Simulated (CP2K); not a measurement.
## Do energy and pressure agree? Two volumes of CdTe (R3m, 2 atoms in the cell)

```xyz
2
Lattice="4.5958 0.0000 0.0000 2.2979 3.9801 0.0000 2.2979 1.3267 3.7525" Properties=species:S:1:pos:R:3 pbc="T T T"
Cd     0.0408     0.0236     0.0167
Te     2.2979     1.3267     0.9381
```

Method: PBE, GPW, DZVP-MOLOPT-SR-GTH basis, GTH-PBE potentials (GTH_POTENTIALS) (CP2K).

Settings: CUTOFF = 1200 Ry; REL_CUTOFF = 50 Ry; SMEAR/METHOD = FERMI_DIRAC; ELECTRONIC_TEMPERATURE = 580.23 K; KPOINTS/SCHEME = MONKHORST-PACK 3 3 3; XC_FUNCTIONAL = PBE; Cd/BASIS_SET = DZVP-MOLOPT-SR-GTH; Cd/POTENTIAL = GTH-PBE-q12; Te/BASIS_SET = DZVP-MOLOPT-SR-GTH; Te/POTENTIAL = GTH-PBE-q6. This cutoff ends a ladder whose last two steps agree within 1 meV/atom.

The second cell is the first with its lattice scaled by 0.98, at the same fractional positions.

The starting cell has typed, rounded lattice constants, without a prior relaxation at this level. Its lattice was rescaled by up to half a per cent. One atom was moved a little off its site on purpose. Values carry the incompleteness of an atom-centred basis.

| cell | volume (Å³/atom) | pressure (GPa) | F less the first cell's (meV/atom) |
|---|---|---|---|
| first | 34.3192 | 3.75 | 0.00 |
| second | 32.3010 | 7.25 | ? |

**Question.** Estimate the energy of the second cell from the pressures, and the bulk modulus between the two volumes.

**Answer.** With P = −dF/dV, the trapezoid gives ΔF ≈ −(P₁ + P₂)/2 · ΔV = −(5.500 GPa) · (-2.0182 Å³) = 69.28 meV/atom (1 eV/Å³ = 160.22 GPa). The modulus at fixed fractional positions is B = −ΔP/Δln V = 58 GPa, a mean over the interval; zero pressure lies outside it, so this is not the modulus at equilibrium. P(V) is curved, so the trapezoid lies high by about |ΔV|³·B·(1 + B′)/(12·V̄²) = 1.11 meV/atom for an assumed B′ = 4, which leaves 68.17 meV/atom. The runs gave 68.15 meV/atom, a miss of 0.02 meV/atom. Cases were kept where this miss is small, so the page shows the method and is no test of it.

Left out of this page: 7 runs of the series outside the window shown, repeating another row's setting, or not comparable.
